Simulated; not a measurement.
Ti: response to strain

Take Ti in the hcp (Mg type) structure (space group P6_3/mmc, No. 194; relaxed with 0.1 eV smearing) as the base.

```
Ti
1.0
    2.93950     0.00000     0.00000
   -1.46975     2.54568     0.00000
    0.00000     0.00000     4.65386
Ti
2
Cartesian
  0.00000   1.69712   3.49040
  1.46975   0.84856   1.16347
```

Cartesian axes are those of the cell as printed.

Strains are applied to the cell and any free atomic positions relax; under biaxial strain the out-of-plane vector relaxes too.

The values are results of PBE, PAW, 420 eV (no SOC), earlier PAW set, not measurements.

Notes on the quantities. pressure: mean of the normal stresses, compression positive.

| case | pressure | shortest interatomic distance |
|---|---|---|
| base | 0.0 GPa | 2.880 Å |
| biaxial strain −4.16 %, plane normal [001], relaxed out of plane | 5.8 GPa | 2.817 Å |
| biaxial strain −3.64 %, plane normal [001], relaxed out of plane | 5.1 GPa | 2.832 Å |
| biaxial strain +3.48 %, plane normal [001], relaxed out of plane | -4.0 GPa | 2.864 Å |
| biaxial strain +3.79 %, plane normal [001], relaxed out of plane | -4.3 GPa | 2.863 Å |
| biaxial strain +4.66 %, plane normal [001], relaxed out of plane | -5.0 GPa | 2.859 Å |
| isotropic strain +4.84 % | -12.1 GPa | 3.019 Å |
| uniaxial strain ε_yy = +0.21 % | -0.2 GPa | 2.879 Å |
| uniaxial strain ε_zz = −1.63 % | 1.9 GPa | 2.850 Å |
| tensor shear ε_xy = +0.89 % | 0.0 GPa | 2.868 Å |

Whether these cells are dynamically stable was not tested. The final runs are not spin-polarised.
